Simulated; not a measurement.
Results of r²SCAN (PAW) for antifluorite K2S.

Settings: plane-wave cutoff 560 eV, 8×8×8 k mesh, Fermi–Dirac smearing 0.01 eV, scalar-relativistic PAW data made under PBE.

Computed at the level's own relaxed cell.

```
CELL_PARAMETERS angstrom
      0.00000     3.70316     3.70316
      3.70316     0.00000     3.70316
      3.70316     3.70316     0.00000
ATOMIC_POSITIONS crystal
  K  0.25000 0.25000 0.25000
  K  0.75000 0.75000 0.75000
  S  0.00000 0.00000 0.00000
```

Problem. List the 11 lowest band energies at Γ above −25 eV (eV, relative to the valence band maximum), grouping those that round alike.

Solution. At Γ: -13.21 (×3), -12.97 (×3), -10.04, -0.20 (×3), 2.75.
